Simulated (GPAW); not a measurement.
A self-consistent single point of MnFe2N2 (P-3m1, 5 atoms in the cell) with GPAW.

Computed with LDA (Perdew-Wang 92), GPAW PAW datasets LDA (gpaw-data 1.0.1) (plane waves; GPAW 25.7.0).

The change in words: lattice scaled by 0.98. Reference geometry:
```xyz
5
Lattice="2.9358 0.0000 0.0000 -1.4679 2.5425 0.0000 0.0000 0.0000 6.3850" Properties=species:S:1:pos:R:3 pbc="T T T"
Mn     0.0000     0.0000     3.1925
Fe     1.4679     0.8475     1.0676
Fe     0.0000     1.6950     5.3174
N      1.4679     0.8475     4.5130
N      0.0000     1.6950     1.8720
```
Moments meant for the start (each program seeds them in its own way; μB, in the order of the atoms Mn Fe Fe N N): 4.0 0.0 0.0 0.0 0.0.

Reference input (self-consistent single point, DFT LDA (Perdew-Wang 92), plane waves, GPAW PAW datasets LDA (gpaw-data 1.0.1)): spinpol = true; mode = pw; ecut = 950 eV; xc = LDA; kpts = 8 8 4; mesh shift (steps) = 0 0 0; occupations.name = fermi-dirac; occupations.width = 0.1 eV; nbands = -13; convergence.forces = 0.001 eV/Å; symmetry.symmorphic = false; symmetry.tolerance = 0.0005. This run's input differs from it in these lines:

```diff
@@ -5,5 +5,5 @@
 atoms = Atoms(['Mn', 'Fe', 'Fe', 'N', 'N'],
-              cell=[[2.935816, 0.000000, 0.000000],
-                    [-1.467908, 2.542491, 0.000000],
-                    [0.000000, 0.000000, 6.385009]],
+              cell=[[2.877100, 0.000000, 0.000000],
+                    [-1.438550, 2.491641, 0.000000],
+                    [0.000000, 0.000000, 6.257309]],
               scaled_positions=[[0.000000, 0.000000, 0.500000],
```

The program printed (abridged):

```
     iter     time        total  log10-change:         magmom
                         energy   eigst   dens  force
iter:   1 --:--:--   -51.288913                          +4.0040
iter:   2 --:--:--   -50.992028   -0.47  -1.20           +3.2568
iter:   3 --:--:--   -50.327070   -1.34  -1.28           +2.7586
iter:   4 --:--:--   -50.310602   -1.98  -1.52           +2.5684
iter:   5 --:--:--   -50.496185   -1.63  -1.58           +2.5456
iter:   6 --:--:--   -50.376236   -2.01  -1.78           +2.5350
iter:   7 --:--:--   -50.301755   -2.31  -2.00           +2.4893
iter:   8 --:--:--   -50.282188   -2.71  -2.16           +2.4878
   [... lines left out ...]
iter:  22 --:--:--   -50.283231c  -6.79  -4.06c          +2.4783
iter:  23 --:--:--   -50.283263c  -6.83  -4.13c          +2.4784
iter:  24 --:--:--   -50.283256c  -7.36  -4.22c          +2.4785
iter:  25 --:--:--   -50.283254c  -7.20  -4.28c          +2.4786
iter:  26 --:--:--   -50.283258c  -7.70c -4.33c          +2.4786
iter:  27 --:--:--   -50.283258c  -7.65c -4.41c -2.99    +2.4786
iter:  28 --:--:--   -50.283248c  -7.47c -4.58c -2.32    +2.4786
iter:  29 --:--:--   -50.283256c  -8.15c -4.84c -2.73    +2.4786
iter:  30 --:--:--   -50.283252c  -8.61c -5.05c -3.22c   +2.4786
Converged after 30 iterations.

Dipole moment: (-0.000000, 0.000000, -0.000000) |e|*Ang

Total magnetic moment: (0.000000, 0.000000, 2.478588)
Local magnetic moments:
   0 Mn ( 0.000000,  0.000000,  2.222963)
   1 Fe ( 0.000000,  0.000000,  0.137573)
   2 Fe ( 0.000000,  0.000000,  0.137573)
   3 N  ( 0.000000,  0.000000, -0.013748)
   4 N  ( 0.000000,  0.000000, -0.013748)

Energy contributions relative to reference atoms: (reference = -103513.099602)

Kinetic:        +31.966376
Potential:      -28.943495
External:        +0.000000
XC:             -53.863808
Entropy (-ST):   -0.134593
Local:           +0.624971
SIC:             +0.000000
--------------------------
Free energy:    -50.350549
Extrapolated:   -50.283252

Spin contamination: 0.094341 electrons
Showing only first 2 kpts
                      Up                     Down
   [... lines left out ...]
Fermi level: 11.11119
No gap
   [... lines left out ...]
Energy (eV): -50.283252

Forces in eV/Ang:
  0 Mn    0.00000    0.00000    0.00000
  1 Fe    0.00000    0.00000    0.42562
  2 Fe    0.00000    0.00000   -0.42562
  3 N    -0.00000    0.00000   -0.09338
  4 N     0.00000    0.00000    0.09338

Stress tensor:
     0.082729     0.000000     0.000000
     0.000000     0.082729     0.000000
     0.000000     0.000000     0.105754
Stress (GPa, Voigt): [13.2546 13.2546 16.9436  0.      0.      0.    ]
```

The run converged in 30 iterations. GPAW prints stress with tension positive. Against the reference run the free energy goes down by 74.5 meV/atom, the largest force goes from 0.973 to 0.426 eV/Å and the size of the net moment goes from 0.54 to 0.50 μB/atom.

The starting cell comes from a database of computed structures (which also holds hypothetical and non-ambient phases and stackings), without a prior relaxation at this level. Its lattice was rescaled by a random factor within 2.5 % of one. For this run, on top of that: lattice scaled by 0.98. Only Mn was given a starting moment. The two Fe atoms started at zero, and other magnetic orders or Fe moments, which could lie lower, were not tried.

Cost on one core of a shared machine: roughly 3 min.
